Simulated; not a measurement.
CuI, response to strain

Consider CuI in the zinc blende structure (space group F-43m, No. 216).

```
CELL_PARAMETERS angstrom
      0.00000     3.03967     3.03967
      3.03967     0.00000     3.03967
      3.03967     3.03967     0.00000
ATOMIC_POSITIONS crystal
  Cu 0.00000 0.00000 0.00000
  I  0.25000 0.25000 0.25000
```

Cartesian axes are those of the cell as printed.

Strains are applied to the cell and any free atomic positions relax.

The values are results of Kohn–Sham DFT with the PBE functional, run with PAW and 420 eV plane waves, without spin-orbit coupling, not measurements.

Notes on the quantities. energy relative to the base: free energy F; pressure: mean of the normal stresses, compression positive.

| variant | band gap | energy relative to the base | pressure |
|---|---|---|---|
| base | 1.10 eV | 0 meV/atom | -0.01 GPa |
| tensor shear ε_xy = +1.43 % | 1.08 eV | +1.6 meV/atom | -0.01 GPa |
| tensor shear ε_xy = +1.71 % | 1.07 eV | +2.2 meV/atom | 0.00 GPa |
| tensor shear ε_xy = +0.86 % | 1.09 eV | +0.6 meV/atom | -0.01 GPa |
| tensor shear ε_xy = +0.57 % | 1.09 eV | +0.2 meV/atom | -0.01 GPa |
| tensor shear ε_xy = +1.14 % | 1.08 eV | +1.0 meV/atom | -0.01 GPa |
| tensor shear ε_xy = +0.29 % | 1.10 eV | +0.1 meV/atom | -0.01 GPa |
| tensor shear ε_xy = +2.00 % | 1.06 eV | +3.0 meV/atom | 0.00 GPa |

With I present, leaving out spin-orbit coupling can change the band edges. Whether these cells are dynamically stable was not tested. The final runs are not spin-polarised.
